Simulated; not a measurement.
Base system: In$_{2}$Co$_{3}$S$_{2}$ (space group R-3m, No. 166; a = 5.237 Å, c = 13.385 Å (hexagonal axes); non-magnetic). Axes: x lies along a and z along c of the hexagonal cell.

Level of theory: PBEsol/PAW, no spin-orbit coupling.

For the base:

| Quantity | Value |
|---|---|
| Shortest interatomic distance | 4.022 bohr |

One thing is altered: uniaxial strain ε_zz = −1.20 %, all other strain components held at zero, atoms relaxed at fixed cell.

Problem. What does the calculation give for the energy relative to the base after the change?

Solution. The energy increases by 1.3 meV/atom.

Problem. Predict the new shortest interatomic distance.

Solution. The shortest interatomic distance shrinks by 0.007 bohr (4.022 bohr → 4.015 bohr).

Without a gap, meshes like the base's 11×11×11 leave anisotropic stresses uncertain by several tenths of a GPa, and small strain energies with them. Stability against distortions was not tested. Starting moments died away, wholly or in part, for the base; another magnetic solution may exist. The final runs are not spin-polarised. An odd electron count without spin: In2Co3S2.
